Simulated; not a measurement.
Input for TiSe2 on TaSe2 (TaSe2 trigonal-prismatic (1H); TiSe2 octahedral (1T); facing atoms over hollows or bridges; layers strained to one cell):

Input:
```yaml
crystal:
  lattice:
    - [3.437426126, 0.0, 0.0]
    - [-1.718713063, 2.976898349, 0.0]
    - [0.0, 0.0, 27.56]
  atoms:
    - { symbol: Se, position: [0.6666667, 0.3333333, 0.3265602] }
    - { symbol: Ta, position: [0.3333333, 0.6666667, 0.3875181] }
    - { symbol: Se, position: [0.6666667, 0.3333333, 0.4484761] }
    - { symbol: Se, position: [0.3333333, 0.6666667, 0.5609579] }
    - { symbol: Ti, position: [0.6666667, 0.3333333, 0.6171988] }
    - { symbol: Se, position: [0.0, 0.0, 0.6734398] }
  symmetry: { detect: true }
basis:
  ecutwfc: 420
  ecutrho_ratio: 4
  xc_grid: 2
kpoints:
  mp_grid: { grid: [15, 15, 1] }
hamiltonian:
  xc: pbe
  dispersion: d3bj
  pseudopotentials: { kind: paw }
scf:
  n_extra_bands: 19
  occupations: { method: fermi_dirac, width: 0.05 }
output:
  forces: true
  eigenstates:
    kpoints:
      - [0.0, 0.0, 0]
      - [0.333333, 0.333333, 0]
      - [-0.5, 0.0, 0]
      - [0.166667, 0.166667, 0]
    e_range: [-3, 3.5]
    localisation: true
efield:
  axis: 3
  dipole_correction: true
relax:
  f_tol: 0.012
  max_steps: 80
```

Computed with PBE+D3(BJ) (plane waves to 420 eV, PAW). Spin–orbit coupling is left out; the runs are not spin-polarised. Its k-point mesh 15×15×1, Fermi–Dirac width 0.05 eV. A dipole correction is on.

**Question.** What does the end of the output print (band table and long remarks left out, numbers rounded to eight decimals)?

**Answer.** 
```
SCF converged after 6 iterations
Free energy (F): -34316.222055 eV
Harris-Foulkes:  -34316.222055 eV  (|F-HF|=1.78e-9)
Internal energy: -34316.193239 eV  (E = F + TS)
E sigma→0 (E₀):  -34316.207647 eV
Entropy (-TS):   -0.028816 eV (-4.803 meV/atom)
Fermi energy:    1.951741 eV
Dipole field:    D = 0.004500 V/Å  (p = 0.007014 e·Å, saw-weighted, corrected)
Work function:   Φ+ = 5.2790 eV   Φ− = 5.4031 eV
Levels:          The Fermi level and band energies are counted from a zero that moves with the ramp; work functions are not
--- Per-component energies (eV) ---
  E_band       = -2543.179526
  E_kinetic    = 1114.969616
  E_local      = -114241.835131  (includes V_loc(G=0)·N_el)
  E_nonlocal   = -2362.417753
  E_hartree    = 56536.911437
  E_xc         = -735.245268
  E_vxc        = -721.977960  (∫ρ·V_xc dr)
  E_paw        = -17087.989754  (= ΣΔE_a)
  E_vpaw       = 594.276547  (= ΣTr[D̂ρ^β])
  E_aug_tail   = -0.002036  (compensation charges beyond the density's cutoff)
  E_efield     = 0.000016  (sawtooth field / dipole correction)
  E_vefield    = -0.011906  (∫n·V_field dr)
  E_ewald      = 42461.671575
  E_disp       = -2.255941  (pairwise vdW)
  E_smearing   = -0.028816  (= −TS)
  E_closure    = 0.000000  (closes the sum)
  Σ components = -34316.222055   (vs F -34316.222055, Δ=0.00e0)
--- Forces (eV/Å), atoms counted from 1 ---
  atom   1  Se    0.00000000    0.00000000     0.00095950
  atom   2  Ta    0.00000000    0.00000000    -0.00081896
  atom   3  Se     0.00000000    0.00000000     0.00004361
  atom   4  Se     0.00000000     0.00000000     0.00028992
  atom   5  Ti     0.00000000     0.00000000    -0.00045812
  atom   6  Se    0.00000000    0.00000000    -0.00001482
  max |Σ_I F_I| component: 1.14e-6 eV/Å
--- Relaxed structure (5 steps of the walk, 4 accepted, 0 SCFs on fresh bases) ---
  F+E_penalty+E_count = -34316.22205492 eV   max|allowed force component| = 9.593e-4 eV/Å
  atoms:
    - { symbol: Se, position: [0.66666667, 0.33333333, 0.32753943] }
    - { symbol: Ta, position: [0.33333333, 0.66666667, 0.38866471] }
    - { symbol: Se, position: [0.66666667, 0.33333333, 0.44936624] }
    - { symbol: Se, position: [0.33333333, 0.66666667, 0.55890366] }
    - { symbol: Ti, position: [0.66666667, 0.33333333, 0.61604287] }
    - { symbol: Se, position: [0.0, 0.0, 0.67363400] }
```

Cost: very roughly 110 core-seconds.
